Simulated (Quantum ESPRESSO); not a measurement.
Quantum ESPRESSO run on MgTl (P4mm, 2 atoms in the cell): self-consistent single point

Level of theory: LDA (PZ), GBRV 1.5 ultrasoft (LDA) pseudopotentials (plane waves; Quantum ESPRESSO 7.5).

This input was run:

```fortran
&control
    calculation = 'scf'
    prefix = 'pwscf'
    outdir = './tmp/'
    pseudo_dir = './'
    tprnfor = .true.
    tstress = .true.
/
&system
    ibrav = 6
    celldm(1) = 6.8400734677
    celldm(3) = 1.000000000000
    nat = 2
    ntyp = 2
    ecutwfc = 40
    ecutrho = 200
    occupations = 'smearing'
    smearing = 'gaussian'
    degauss = 0.0073499
/
&electrons
    conv_thr = 1.0d-10
/
ATOMIC_SPECIES
Mg    24.3050  mg_lda_v1.4.uspp.F.UPF
Tl   204.3800  tl_lda_v1.2.uspp.F.UPF
ATOMIC_POSITIONS crystal
Mg    0.0000000000    0.0000000000    0.0138140000
Tl    0.5000000000    0.5000000000    0.5000000000
K_POINTS automatic
7 7 7  0 0 0
```

Output, abridged:

```
     G-vector sticks info
     --------------------
     sticks:   dense  smooth     PW     G-vecs:    dense   smooth      PW
     Sum         749     593    185                15419    11019    1863

     bravais-lattice index     =            6
     lattice parameter (alat)  =       6.8401  a.u.
     unit-cell volume          =     320.0238 (a.u.)^3
     number of atoms/cell      =            2
     number of atomic types    =            2
     number of electrons       =        23.00
     number of Kohn-Sham states=           16
     kinetic-energy cutoff     =      40.0000  Ry
     charge density cutoff     =     200.0000  Ry
     scf convergence threshold =      1.0E-10
     mixing beta               =       0.7000
     number of iterations used =            8  plain     mixing
     Exchange-correlation= SLA  PZ   NOGX NOGC
                           (   1   1   0   0   0   0   0)

     crystal axes: (cart. coord. in units of alat)
               a(1) = (   1.000000   0.000000   0.000000 )
               a(2) = (   0.000000   1.000000   0.000000 )
               a(3) = (   0.000000   0.000000   1.000000 )

     reciprocal axes: (cart. coord. in units 2 pi/alat)
               b(1) = (  1.000000  0.000000  0.000000 )
               b(2) = (  0.000000  1.000000  0.000000 )
               b(3) = (  0.000000  0.000000  1.000000 )

     ./mg_lda_v1.4.uspp.F.UPF
     Pseudo is Ultrasoft, Zval = 10.0
     Using radial grid of  821 points,  7 beta functions with:
     Q(r) pseudized with  8 coefficients,  rinner =    1.200   1.200   1.200
                                                       1.200   1.200

     ./tl_lda_v1.2.uspp.F.UPF
     Pseudo is Ultrasoft + core correction, Zval = 13.0
     Using radial grid of  899 points,  6 beta functions with:
     Q(r) pseudized with  6 coefficients,  rinner =    1.100   1.100   1.100
                                                       1.100   1.100

     atomic species   valence    mass     pseudopotential
     Mg               10.00    24.30500     Mg( 1.00)
     Tl               13.00   204.38000     Tl( 1.00)

      8 Sym. Ops. (no inversion) found

   Cartesian axes

     site n.     atom                  positions (alat units)
         1        Mg     tau(   1) = (   0.0000000   0.0000000   0.0138140  )
         2        Tl     tau(   2) = (   0.5000000   0.5000000   0.5000000  )

     number of k points=    40  Gaussian smearing, width (Ry)=  0.0073
                       cart. coord. in units 2pi/alat
        k(    1) = (   0.0000000   0.0000000   0.0000000), wk =   0.0058309
        k(    2) = (   0.0000000   0.0000000   0.1428571), wk =   0.0116618
        k(    3) = (   0.0000000   0.0000000   0.2857143), wk =   0.0116618
   [... 37 lines left out ...]

     Dense  grid:    15419 G-vectors     FFT dimensions: (  32,  32,  32)

     Smooth grid:    11019 G-vectors     FFT dimensions: (  27,  27,  27)

     Initial potential from superposition of free atoms

     starting charge      22.6964, renormalised to      23.0000

     negative rho (up, down):  5.054E-02 0.000E+00

     Self-consistent Calculation

     iteration #  1     ecut=    40.00 Ry     beta= 0.70
     Davidson diagonalization with overlap
     ethr =  1.00E-02,  avg # of iterations =  6.4

     Threshold (ethr) on eigenvalues was too large:
     Diagonalizing with lowered threshold

     Davidson diagonalization with overlap
     ethr =  3.90E-04,  avg # of iterations =  3.2

     negative rho (up, down):  4.961E-02 0.000E+00

     total energy              =    -269.91636006 Ry
     estimated scf accuracy    <       0.09816381 Ry

     iteration #  2     ecut=    40.00 Ry     beta= 0.70
     Davidson diagonalization with overlap
     ethr =  4.27E-04,  avg # of iterations =  2.3

     negative rho (up, down):  5.067E-02 0.000E+00

     total energy              =    -269.94105333 Ry
     estimated scf accuracy    <       0.00756017 Ry

     iteration #  3     ecut=    40.00 Ry     beta= 0.70
     Davidson diagonalization with overlap
     ethr =  3.29E-05,  avg # of iterations =  4.3

     negative rho (up, down):  5.101E-02 0.000E+00

     total energy              =    -269.94226108 Ry
     estimated scf accuracy    <       0.00027192 Ry

   [... 3 blocks of this kind left out ...]

     iteration #  7     ecut=    40.00 Ry     beta= 0.70
     Davidson diagonalization with overlap
     ethr =  7.96E-11,  avg # of iterations =  2.5

     negative rho (up, down):  5.119E-02 0.000E+00

     total energy              =    -269.94230802 Ry
     estimated scf accuracy    <          1.4E-09 Ry

     iteration #  8     ecut=    40.00 Ry     beta= 0.70
     Davidson diagonalization with overlap
     ethr =  6.06E-12,  avg # of iterations =  2.4

     negative rho (up, down):  5.119E-02 0.000E+00

     End of self-consistent calculation

          k = 0.0000 0.0000 0.0000 (  1357 PWs)   bands (ev):

   -66.7468 -34.1745 -34.1744 -34.1744  -2.4941  -2.4937  -2.1298  -2.1292
    -2.1292  -0.4459  11.6606  11.6606  11.6632  12.6393  14.6513  14.6523

          k = 0.0000 0.0000 0.1429 (  1362 PWs)   bands (ev):

   -66.7468 -34.1752 -34.1743 -34.1743  -2.4874  -2.4373  -2.1551  -2.1551
    -2.1272  -0.2049   9.3420  11.9323  11.9323  13.4710  14.7534  16.6827

   [... 38 blocks of this kind left out ...]

     the Fermi energy is     9.1252 ev

!    total energy              =    -269.94230802 Ry
     estimated scf accuracy    <          6.3E-11 Ry
     smearing contrib. (-TS)   =      -0.00011296 Ry
     internal energy E=F+TS    =    -269.94219506 Ry

     The total energy is F=E-TS. E is the sum of the following terms:
     one-electron contribution =    -117.89706825 Ry
     hartree contribution      =      68.33171777 Ry
     xc contribution           =     -78.32683233 Ry
     ewald contribution        =    -142.05001225 Ry

     convergence has been achieved in   8 iterations

     negative rho (up, down):  5.119E-02 0.000E+00

     Forces acting on atoms (cartesian axes, Ry/au):

     atom    1 type  1   force =     0.00000000    0.00000000   -0.00289232
     atom    2 type  2   force =     0.00000000    0.00000000    0.00289232

     Total force =     0.004090     Total SCF correction =     0.000004

     negative rho (up, down):  5.119E-02 0.000E+00
          total   stress  (Ry/bohr**3)                   (kbar)     P=      -34.18
  -0.00023199   0.00000000   0.00000000          -34.13        0.00        0.00
   0.00000000  -0.00023199   0.00000000            0.00      -34.13        0.00
   0.00000000   0.00000000  -0.00023314            0.00        0.00      -34.30

   JOB DONE.
```

The run converged in 8 iterations.

The starting cell comes from a database of computed structures (which also holds hypothetical and non-ambient phases and stackings), without a prior relaxation at this level. Its lattice was rescaled by up to half a per cent. One atom was moved a little off its site on purpose. With a pressure of about -3 GPa the cell is away from its equilibrium volume at this level.
